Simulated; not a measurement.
**4 layers of ZrS2, started at parallel, shifted by (1/3,2/3) (ZrS2 octahedral (1T); facing atoms over hollows or bridges)**

These are PBE+D3(BJ) (plane waves to 420 eV, PAW) values and carry that method's errors. Scalar-relativistic, without spin–orbit coupling; PBE gaps are too small against experiment. Its k-point mesh 9×9×1, Fermi–Dirac width 0.01 eV. A dipole correction is on.

gap between facing atomic planes: 2.97, 2.96, 2.97 Å
step of the vacuum level across the stack (top less bottom): 0.00 eV
PBE gap over the mesh and listed points off it: 0.83 eV, indirect (lowest direct gap 1.63 eV)
valence and conduction edges under the vacuum level of the lower face: 6.38 and 5.55 eV

```
CELL_PARAMETERS angstrom
      3.64892     0.00000     0.00000
     -1.82446     3.16006     0.00000
      0.00000     0.00000    38.90000
ATOMIC_POSITIONS crystal
  S  0.66667 0.33333 0.23609
  Zr 0.00000 0.00000 0.27356
  S  0.33333 0.66667 0.31093
  S  0.00000 0.00000 0.38726
  Zr 0.33333 0.66667 0.42460
  S  0.66667 0.33333 0.46194
  S  0.33333 0.66667 0.53806
  Zr 0.66667 0.33333 0.57540
  S  0.00000 0.00000 0.61274
  S  0.66667 0.33333 0.68907
  Zr 0.00000 0.00000 0.72644
  S  0.33333 0.66667 0.76391
```
